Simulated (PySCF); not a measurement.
PySCF 2.14.0, B3LYP/def2-svp: Ta(F)(Cl)4 ([F][Ta]([Cl])([Cl])([Cl])[Cl]), 6 atoms. The geometry is a generated start, not checked to be a minimum at this level.

```json
{
 "task": "energy",
 "method": "b3lyp",
 "basis": "def2-svp",
 "mol.max_memory": "7000 MB",
 "mf.init_guess": "minao (default)",
 "mf.DIIS": "CDIIS (default)",
 "mf.diis_space": "8 (default)",
 "mf.conv_tol": "1e-09 (default)",
 "mf.grids.level": "3 (default)",
 "effective_core_potentials": "those of the basis set, past Kr",
 "basis functions (reference run)": "118",
 "grid points (reference run)": "113792"
}
```

```xyz
6

Ta     0.0621    -0.0342    -0.0041
F      1.7095    -0.9032    -0.1098
Cl    -1.0006     0.5238     1.8732
Cl    -1.1805     0.6309    -1.7282
Cl    -0.8677    -2.1412    -0.0221
Cl     1.2772     1.9239    -0.0090
```

The reference run uses exact four-centre integrals. Each setting ran once; only counts and results are compared.

Settings tried, all else as in the reference:
- COSX exchange (sgx_fit, pjs) with fitted J, mf.with_df.grids_level_i = 1, mf.with_df.grids_level_f = 4
- density fitting of J alone, exact K
- density fitting
- density fitting, auxbasis = autoaux
- COSX exchange (sgx_fit, pjs) with fitted J, mf.with_df.grids_level_i = 1, mf.with_df.grids_level_f = 3
- COSX exchange (sgx_fit, pjs) with fitted J, mf.with_df.grids_level_i = 1, mf.with_df.grids_level_f = 1
- density fitting, auxbasis = def2-universal-jfit
- COSX exchange (sgx_fit, pjs) with fitted J, mf.with_df.grids_level_i = 1, mf.with_df.grids_level_f = 2 (default)

Which settings reproduce the reference to 1.0 meV/atom in energy?

Within it: density fitting, auxbasis = autoaux; density fitting; COSX exchange (sgx_fit, pjs) with fitted J, mf.with_df.grids_level_i = 1, mf.with_df.grids_level_f = 2 (default); COSX exchange (sgx_fit, pjs) with fitted J, mf.with_df.grids_level_i = 1, mf.with_df.grids_level_f = 3; density fitting of J alone, exact K; COSX exchange (sgx_fit, pjs) with fitted J, mf.with_df.grids_level_i = 1, mf.with_df.grids_level_f = 4; COSX exchange (sgx_fit, pjs) with fitted J, mf.with_df.grids_level_i = 1, mf.with_df.grids_level_f = 1. Outside: density fitting, auxbasis = def2-universal-jfit.

```csv
setting,energy against the reference
"density fitting, auxbasis = autoaux",+0.044 meV/atom
density fitting,−0.089 meV/atom
"COSX exchange (sgx_fit, pjs) with fitted J, mf.with_df.grids_level_i = 1, mf.with_df.grids_level_f = 2 (default)",−0.28 meV/atom
"COSX exchange (sgx_fit, pjs) with fitted J, mf.with_df.grids_level_i = 1, mf.with_df.grids_level_f = 3",−0.34 meV/atom
"density fitting of J alone, exact K",−0.34 meV/atom
"COSX exchange (sgx_fit, pjs) with fitted J, mf.with_df.grids_level_i = 1, mf.with_df.grids_level_f = 4",−0.35 meV/atom
"COSX exchange (sgx_fit, pjs) with fitted J, mf.with_df.grids_level_i = 1, mf.with_df.grids_level_f = 1",+0.65 meV/atom
"density fitting, auxbasis = def2-universal-jfit",+7300 meV/atom
```

Total energies are compared; such shifts often cancel in part in energy differences. sgx_fit (COSX, pjs=True) fits J as well, so its difference is the sum of the grid's shift in exchange and the fit's in Coulomb. def2-universal-jfit is made for Coulomb alone and misses functions that exchange needs. No test of the SCF solution's stability was run. Also tried and not ranked: density fitting, auxbasis = def2-universal-jkfit (same energy as a listed run). The tolerance is a choice made for this comparison.
